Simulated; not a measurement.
Surface energy of the (100) surface of RuAl in its 1x1 cell (cut with top plane Al, bottom plane Ru), outermost plane spacing 1.50 Å in the ideal cut, worked from total energies, which count from the potentials' own zero.

The numbers are results of LDA, at the PBE geometry (plane waves to 420 eV, PAW), not measurements.

Model: 8-atom slab, Al4Ru4, 10.5 Å thick at the start, 12x12x1 mesh, Fermi-Dirac 0.1 eV, dipole correction, single point; on the structure that PBE left under its start's symmetry; no spin, no spin-orbit, no U.

```tsv
quantity	value
slab, Al4Ru4	-25086.3279 eV
bulk cell, AlRu, on the slab's in-plane mesh	-6272.4235 eV
area of one face	9.022 Å²
```

What surface energy follows, as the mean over the slab's two faces?

the slab holds N = 4 bulk cells, so E(slab) − N·E(bulk) = 3.366 eV. Divided by 2A = 18.04 Å² this is 186.6 meV/Å², and with 1 eV/Å² = 16.02 J/m², γ = 2.99 J/m².
